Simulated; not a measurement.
L1₀ (CuAu-type) TiAl, treated with BLYP (plane waves, PAW).

Settings: plane-wave cutoff 520 eV, 22×22×16 k mesh (along the axes of the cell as run), Fermi–Dirac smearing 0.037 eV (set by the program), no spin polarisation, scalar-relativistic PAW data made under PBE.

Computed at the level's own relaxed cell.

```
AlTi
1.0
    2.84465     0.00000     0.00000
    0.00000     2.84465     0.00000
    0.00000     0.00000     4.12371
Ti Al
1 1
Direct
  0.00000   0.00000   0.00000
  0.50000   0.50000   0.50000
```

Problem. Give the elastic tensor (Voigt notation, GPa, ions relaxed, in the Cartesian axes of the cell as printed).

Solution. 
```
  174.0    63.4    73.9     0.0     0.0     0.0
   63.4   174.0    73.9     0.0     0.0     0.0
   73.9    73.9   158.4     0.0     0.0     0.0
    0.0     0.0     0.0    92.5     0.0     0.0
    0.0     0.0     0.0     0.0    92.5     0.0
    0.0     0.0     0.0     0.0     0.0    40.7
```

Measured, for comparison: elastic constant C11 187 GPa, elastic constant C12 75 GPa, elastic constant C44 109 GPa, elastic constant C33 183 GPa, elastic constant C13 75 GPa, elastic constant C66 81 GPa (0 K, extrapolated to 0 K, Ti-56 at.% Al crystal; axes of the face-centred tetragonal cell; as tabulated in Qi et al. (2023), arXiv:2305.11825). Computed (rounded) less measured: elastic constant C44 -15 %, elastic constant C33 -14 %, elastic constant C13 -1 %. C11, C12 and C66 can't be compared entry by entry: the a axes of the face-centred cell lie along the base diagonals of the cell printed above, so the computed tensor must first be turned about c. C33, C13 and C44 are the same in both sets of axes.

Computed values are for the static lattice.
